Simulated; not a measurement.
Base system: MgSe in the rock salt structure (space group Fm-3m, No. 225; a = 5.508 Å). Axes: x, y, z lie along the cube axes.

Method: PBE, PAW, 420 eV (spin-orbit coupling left out), earlier PAW set.

Base values:

The valence-band top at Γ comes out as 0.00, 0.00, 0.00 eV and the valley order is X along ⟨100⟩ 1.77 eV; Γ 2.40 eV.

Perturbation: a pure shear with ε_yz = ε_zy = -0.0366, atoms relaxed at fixed cell.

Q: How does this affect the stress?

A: The stress (xx, yy, zz, yz, xz, xy; compression positive) is (-0.16, 0.22, 0.22, 3.14, 0.00, 0.00) GPa.

Q: Estimate the effect on the valence-band top at Γ.

A: The valence-band top at Γ (three highest levels, from the VBM) goes from 0.00, 0.00, 0.00 eV to 0.00, -0.38, -0.68 eV.

Q: What does the calculation give for the valley order after the change?

A: The valley order (the lowest conduction-band minima on the path, energy above the VBM, named in the base's zone) becomes X along [100] 1.28 eV; X along [010] 1.42 eV; Γ 1.97 eV (base: X along ⟨100⟩ 1.77 eV; Γ 2.40 eV).

The levels and masses belong to the bands next to the band gap. The cells carry an imposed strain or load. No phonon test of stability was made.
